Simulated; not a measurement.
Starting structure for the (115) surface of germanium, 2 pairs of surface atoms bonded, NH2 on every dangling bond (bottom of the slab: built like the top, H on every dangling bond, free).

```
CELL_PARAMETERS angstrom
      8.14587     0.00000     0.00000
      2.03647    10.58180     0.00000
      0.00000     0.00000    31.00000
ATOMIC_POSITIONS crystal
  Ge 0.09679 0.00000 0.30939
  Ge 0.40321 0.00000 0.30939
  Ge 0.44444 0.22222 0.33621
  Ge 0.94444 0.22222 0.33621
  Ge 0.18939 0.62963 0.34515
  Ge 0.49580 0.62963 0.34515
  Ge 0.53704 0.85185 0.37197
  Ge 0.03704 0.85185 0.37197
  Ge 0.18519 0.25926 0.38091
  Ge 0.68519 0.25926 0.38091
  Ge 0.62963 0.48148 0.40773
  Ge 0.12963 0.48148 0.40773
  Ge 0.27778 0.88889 0.41667
  Ge 0.77778 0.88889 0.41667
  Ge 0.72222 0.11111 0.44348
  Ge 0.22222 0.11111 0.44348
  Ge 0.37037 0.51852 0.45243
  Ge 0.87037 0.51852 0.45243
  Ge 0.81481 0.74074 0.47924
  Ge 0.31481 0.74074 0.47924
  Ge 0.46296 0.14815 0.48818
  Ge 0.96296 0.14815 0.48818
  Ge 0.90741 0.37037 0.51500
  Ge 0.40741 0.37037 0.51500
  Ge 0.55556 0.77778 0.52394
  Ge 0.05556 0.77778 0.52394
  Ge 0.00000 0.00000 0.55076
  Ge 0.50000 0.00000 0.55076
  Ge 0.64815 0.40741 0.55970
  Ge 0.14815 0.40741 0.55970
  Ge 0.09259 0.62963 0.58652
  Ge 0.59259 0.62963 0.58652
  Ge 0.74074 0.03704 0.59546
  Ge 0.24074 0.03704 0.59546
  Ge 0.08839 0.25926 0.62228
  Ge 0.78198 0.25926 0.62228
  Ge 0.83333 0.66667 0.63122
  Ge 0.33333 0.66667 0.63122
  Ge 0.18098 0.88889 0.65804
  Ge 0.87457 0.88889 0.65804
  H  0.04921 0.97564 0.26147
  H  0.46297 0.97564 0.26147
  H  0.42113 0.31548 0.29682
  H  0.92113 0.31548 0.29682
  H  0.14180 0.60527 0.29722
  H  0.55556 0.60527 0.29722
  N  0.14628 0.28890 0.68058
  H  0.06407 0.33320 0.70255
  H  0.26243 0.26198 0.69281
  N  0.70927 0.28890 0.68058
  H  0.77112 0.33098 0.70278
  H  0.60479 0.26419 0.69258
  N  0.86170 0.55322 0.67914
  H  0.85613 0.58169 0.71022
  H  0.88389 0.45822 0.67616
  N  0.36170 0.55322 0.67914
  H  0.35613 0.58169 0.71022
  H  0.38389 0.45822 0.67616
  N  0.23887 0.91853 0.71634
  H  0.15667 0.96283 0.73831
  H  0.35502 0.89161 0.72856
  N  0.80186 0.91853 0.71634
  H  0.86371 0.96061 0.73853
  H  0.69738 0.89382 0.72834
```

Level of theory: PBE (plane waves to 420 eV, PAW).

Set-up: 64 atoms, 14.8 Å thick at the start with caps and adatoms; mesh 4x3x1; 0.025 eV smearing; dipole correction on; 8 atoms held, the rest relaxed; no symmetry held; no spin, no spin-orbit, no U. Held atoms (counted from 1): 17, 18, 19, 20, 21, 22, 23, 24.

### Question
Which atoms move most when this structure relaxes, how far, and what energy is gained?

### Answer
the energy falls by 2.84 eV; like top atoms buckled by 0.4 Å. It is one candidate, not shown to be the stable structure of the face. Moves over a fifth of the largest (Å, atoms counted from 1):

| atom | Δx | Δy | Δz |
|---|---|---|---|
| H64 | 0.42 | 1.53 | -0.72 |
| H52 | 0.05 | 1.10 | -0.58 |
| H58 | -0.91 | 0.65 | 0.25 |
| H60 | 0.47 | 0.52 | -0.63 |
| H55 | -0.65 | 0.48 | 0.12 |
| H48 | 0.18 | 0.43 | -0.57 |
| H63 | -0.38 | -0.42 | -0.21 |
| H61 | 0.24 | 0.22 | -0.51 |
| N62 | -0.36 | 0.25 | -0.34 |
| H51 | -0.11 | -0.38 | -0.23 |
| H57 | 0.38 | 0.11 | -0.21 |
| H49 | 0.01 | 0.15 | -0.34 |
| N50 | -0.26 | -0.01 | -0.25 |
| H54 | 0.05 | 0.35 | -0.06 |

Path of the relaxation:

| step | E − E_final (eV) | largest force component (eV/Å) |
|---|---|---|
| 1 | 2.845 | 1.229 |
| 5 | 0.514 | 0.696 |
| 8 | 0.341 | 0.370 |
| 12 | 0.201 | 0.301 |
| 16 | 0.064 | 0.800 |
| 21 | 0.010 | 0.181 |
| 24 | 0.002 | 0.022 |
| 29 | 0.000 | 0.006 |
